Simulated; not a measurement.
System: O vacancy in theta Al2O3 (charge state +2). These are PBE, PAW (plane waves to 420 eV) values and carry that method's errors.

120-site cell at the relaxed PBE lattice, the Γ point alone, smearing 0.01 eV, spin-restricted, no finite-size correction. Static, classical nuclei. The host's phase is taken as given; its stability against other phases was not computed. The charge state is imposed; whether it is stable for some Fermi level was not computed. Forms of the defect that were not tried may lie lower. The start lies 0.060 eV above the lowest site run (PBE).

Barriers: single points on a 2×2×2 k-point mesh shifted by half a step at the bands' geometries (they differ from the bands' own by up to 0.05 eV, and are uncertain by about as much).

The step: a nearby O atom hops onto the vacant site (strongly reconstructed ends). Atoms about the jump, Cartesian Å from the middle of the jump, before and after:

```csv
atom,x0,y0,z0,x1,y1,z1
O1,0.94,0.65,-0.36,-0.94,-0.65,0.36
Al2,-0.81,0.89,-1.16,-1.07,0.73,-1.07
Al3,1.07,-0.74,1.07,0.81,-0.89,1.16
O4,0.53,0.69,2.12,0.60,0.73,2.05
O5,-0.61,-0.73,-2.05,-0.53,-0.69,-2.12
O6,-0.98,2.18,0.33,-0.94,2.12,0.36
O7,0.94,-2.12,-0.36,0.98,-2.18,-0.33
Al8,0.85,2.21,1.02,0.81,2.35,1.16
Al9,-0.81,-2.35,-1.16,-0.85,-2.21,-1.02
O10,-2.66,0.75,-1.31,-2.82,0.73,-1.36
O11,-0.48,2.27,-2.23,-0.53,2.16,-2.12
O12,2.82,-0.74,1.36,2.66,-0.75,1.31
O13,0.53,-2.16,2.12,0.48,-2.27,2.23
Al14,-2.28,2.19,1.61,-2.31,2.19,1.62
O15,-3.25,0.76,1.28,-3.25,0.73,1.29
Al16,2.31,-2.19,-1.62,2.28,-2.19,-1.61
O17,3.25,-0.73,-1.29,3.25,-0.76,-1.28
```

Task: Predict the transition state.

Result: 
| atom | x | y | z |
|---|---|---|---|
| O1 | 0.00 | 0.00 | 0.00 |
| Al2 | -0.90 | 0.68 | -1.27 |
| Al3 | 0.90 | -0.69 | 1.26 |
| O4 | 0.60 | 0.83 | 2.26 |
| O5 | -0.60 | -0.84 | -2.26 |
| O6 | -0.99 | 2.36 | 0.43 |
| O7 | 0.99 | -2.36 | -0.43 |
| Al8 | 0.75 | 2.32 | 1.16 |
| Al9 | -0.75 | -2.33 | -1.16 |
| O10 | -2.71 | 0.71 | -1.35 |
| O11 | -0.50 | 2.17 | -2.18 |
| O12 | 2.71 | -0.72 | 1.35 |
| O13 | 0.50 | -2.18 | 2.17 |
| Al14 | -2.31 | 2.22 | 1.61 |
| O15 | -3.27 | 0.79 | 1.25 |
| Al16 | 2.31 | -2.23 | -1.62 |
| O17 | 3.27 | -0.80 | -1.26 |
It lies 1.65 eV above the start and 1.65 eV above the end. The saddle point's order was not checked, and it lies on a symmetry element of the cell, where a band can be held.
